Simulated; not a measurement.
Start of a relaxation of an H-capped wurtzite CdSe nanowire along [0001], 12 atoms a period besides the caps:

```xyz
24
Lattice="18.5000 0.0000 0.0000 0.0000 19.5000 0.0000 0.0000 0.0000 7.1700" Properties=species:S:1:pos:R:3 pbc="T T T"
Cd     7.0550     8.4827     0.0000
Se     7.0550     8.4827     2.6959
Cd     7.0550    11.0173     3.5850
Se     7.0550    11.0173     6.2809
Cd     9.2500     7.2154     3.5850
Se     9.2500     7.2154     6.2809
Cd     9.2500    12.2846     0.0000
Se     9.2500    12.2846     2.6959
Cd    11.4450     8.4827     0.0000
Se    11.4450     8.4827     2.6959
Cd    11.4450    11.0173     3.5850
Se    11.4450    11.0173     6.2809
H      5.6004     7.6429     6.5808
H      5.7965     7.7561     3.2057
H      5.6004    11.8571     2.9958
H      5.7965    11.7439     6.7907
H      9.2500     5.5358     2.9958
H      9.2500     5.7622     6.7907
H      9.2500    13.9642     6.5808
H      9.2500    13.7378     3.2057
H     12.8996     7.6429     6.5808
H     12.7035     7.7561     3.2057
H     12.8996    11.8571     2.9958
H     12.7035    11.7439     6.7907
```

Computed with PBE (plane waves to 420 eV, PAW). Mesh 1×1×6. No spin polarisation. Periodic along z alone, with about 11 Å of vacuum beside it. An idealised model, cut from the bulk lattice. Values not marked SOC lack spin–orbit coupling. Fermi–Dirac width 0.02 eV. Atoms and the period are free.

### Question
What does it relax into, and how much energy is released?

### Answer
The free energy falls by 2.590 eV a period.

```xyz
24
Lattice="18.5000 0.0000 0.0000 0.0000 19.5000 0.0000 0.0000 0.0000 6.8559" Properties=species:S:1:pos:R:3 pbc="T T T"
Cd     6.6321     8.2385     0.0042
Se     7.2624     8.6024     2.6235
Cd     6.6321    11.2615     3.4321
Se     7.2624    10.8976     6.0515
Cd     9.2500     6.7269     3.4321
Se     9.2500     7.4547     6.0515
Cd     9.2500    12.7731     0.0041
Se     9.2500    12.0453     2.6235
Cd    11.8679     8.2385     0.0042
Se    11.2376     8.6024     2.6235
Cd    11.8679    11.2615     3.4321
Se    11.2376    10.8976     6.0515
H      5.3136     7.4775     6.0928
H      6.0873     7.9240     3.2152
H      5.3136    12.0225     2.6648
H      6.0873    11.5760     6.6432
H      9.2500     5.2046     2.6647
H      9.2500     6.0980     6.6433
H      9.2500    14.2954     6.0927
H      9.2500    13.4020     3.2153
H     13.1864     7.4775     6.0928
H     12.4127     7.9240     3.2152
H     13.1864    12.0225     2.6648
H     12.4127    11.5760     6.6432
```
